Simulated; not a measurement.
Base system: MgB2 (space group P6/mmm, No. 191).

```
CELL_PARAMETERS angstrom
      3.06318     0.00000     0.00000
     -1.53159     2.65279     0.00000
      0.00000     0.00000     3.49983
ATOMIC_POSITIONS crystal
  Mg 0.00000 0.00000 0.00000
  B  0.66667 0.33333 0.50000
  B  0.33333 0.66667 0.50000
```

All numbers come from Kohn–Sham DFT with the PBEsol functional, run with PAW and 420 eV plane waves, no spin-orbit coupling.

One change was made to it. Results:

The shortest interatomic distance goes up by 0.502 Å to 2.271 Å; the c/a ratio decreases by 0.430 (1.143 → 0.713).

**Question.** Which of these changes matches the shifts?
(A) Mg → Na
(B) Mg → Ca
(C) B → Be

**Answer.** C, B → Be. For comparison, the shortest interatomic distance in the other runs: Mg → Na gives 1.745 Å; Mg → Ca gives 1.846 Å.

Whether these cells are dynamically stable was not tested. As relaxed here, MgBe2 and NaB2 are hypothetical phases, not in the database extracts checked. For CaB2 in this form, whether it has been made was not checked. All final runs are without spin polarisation. An odd electron count without spin: NaB2. MgBe2 and NaB2 changed shape or symmetry markedly on relaxing and may have left the parent's structure type.
